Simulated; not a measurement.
Start of a relaxation of a one-dimensional KF body, 2 atoms a period:

```yaml
crystal:
  lattice:
    - [11.00000, 0.00000, 0.00000]
    - [0.00000, 11.00000, 0.00000]
    - [0.00000, 0.00000, 4.87800]
  atoms:
    - { symbol: K, position: [0.50000, 0.50000, 0.00000] }
    - { symbol: F, position: [0.50000, 0.50000, 0.50000] }
```

The numbers are results of PBE (plane waves to 420 eV, PAW), not measurements. Mesh 1×1×62. No spin polarisation. Periodic along z alone, with about 11 Å of vacuum beside it. A hypothetical model. Fermi–Dirac width 0.02 eV. The period is free; symmetry keeps the chain straight and evenly spaced, so bending or pairing of the atoms is not tested.

Q: What does it relax into, and how much energy is released?

A: The free energy falls by 0.009 eV a period.

```yaml
crystal:
  lattice:
    - [11.00000, 0.00000, 0.00000]
    - [0.00000, 11.00000, 0.00000]
    - [0.00000, 0.00000, 4.78180]
  atoms:
    - { symbol: K, position: [0.50000, 0.50000, 0.00000] }
    - { symbol: F, position: [0.50000, 0.50000, 0.50000] }
```
